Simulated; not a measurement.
InP under load (space group Imm2), PBEsol with spin-orbit coupling, rigid bands. Condition of this run: uniaxial stress along [110] of 2 GPa (compression positive) (the target of the relaxation). Band gap 0.49 eV, N_c = 3.19e17 cm⁻³ and N_v = 8.76e18 cm⁻³ at 300 K, conductivity masses along y (a = (-0.03, 2.91, 2.97) Å; b = (2.91, -0.03, 2.97) Å; c = (2.87, 2.87, 0.00) Å) of 0.0571 mₑ (electrons) and 0.230 mₑ (holes). Take k_BT = 0.02585 eV.

Q: Find the intrinsic carrier density and the intrinsic Fermi level.

A: n_i = √(N_c N_v) exp(−E_g/2k_BT) = 1.67e18 × exp(−9.48) = 1.3e14 cm⁻³. The level lies (k_BT/2) ln(N_v/N_c) = 43 meV from mid-gap (positive towards the conduction band). Each 0.1 eV added to the gap lowers n_i by a factor of 6.9.

Q: What thermal injection velocity √(2k_BT/πm) limits a ballistic channel along the direction named?

A: 2.25e7 cm/s for electrons and 1.12e7 cm/s for holes, a ratio of √(m_h/m_e) = 2.01, for dilute carriers.

Rigid bands with the computed gap; masses take one relaxation time for all states.
